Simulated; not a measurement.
V5Si3 under a change: pressure 1.5 GPa

Start from V5Si3 (space group I4/mcm, No. 140; a = 9.3088 Å, c = 4.6773 Å).

Perturbation: cell and atoms relaxed at a pressure of 1.5 GPa.

Method: Kohn–Sham DFT with the PBEsol functional, run with PAW and 420 eV plane waves, no spin-orbit coupling. Γ-centred 9×9×9 mesh, Fermi–Dirac width 0.05 eV.

| quantity | base | changed | shift |
|---|---|---|---|
| volume per atom | 12.67 Å³ | 12.58 Å³ | -0.09 Å³ |
| density | 5.55 g/cm³ | 5.59 g/cm³ | +0.04 g/cm³ |
| lattice parameter a | 17.591 bohr | 17.552 bohr | -0.039 bohr |
| shortest interatomic distance | 4.419 bohr | 4.408 bohr | -0.0117 bohr |
| enthalpy H = E + PV relative to the base's energy | – | +0.12 eV/atom | – |
| band gap | zero | zero | – |

Load acts through the strain it causes; cell and atoms are relaxed under it. No phonon test of stability was made. Seeded moments were not kept for the base. The final runs are not spin-polarised.
